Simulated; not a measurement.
An H-capped Si nanowire along [110], 6 atoms a period besides the caps, stretched and compressed along its axis from its relaxed period of 4.073 Å, atoms relaxed at each length.

Method: PBE (plane waves to 420 eV, PAW). Mesh 1×1×8. No spin polarisation. It repeats along c; a and b span vacuum. An idealised model, cut from the bulk lattice. Only distortions within the start's symmetry and period were free. Buckling under compression is shut out by symmetry and the short period. Energies are free energies at a Fermi–Dirac width of 0.02 eV, from the unstrained cell.

| strain (%) | energy (meV a period) | axial force (nN) | PBE gap (eV) |
|---|---|---|---|
| -3.0 | +63 | -1.70 | 2.69 |
| -1.5 | +15 | -0.82 | 2.66 |
| 0.0 | 0 | -0.02 | 2.61 |
| +1.5 | ___ | ___ | ___ |
| +3.0 | ___ | ___ | ___ |
| +6.0 | +204 | +2.52 | 2.41 |

**Question.** What belongs in the gaps?

**Answer.** 
- +1.5, energy (meV a period): +14
- +1.5, axial force (nN): +0.72
- +1.5, PBE gap (eV): 2.57
- +3.0, energy (meV a period): +54
- +3.0, axial force (nN): +1.38
- +3.0, PBE gap (eV): 2.51
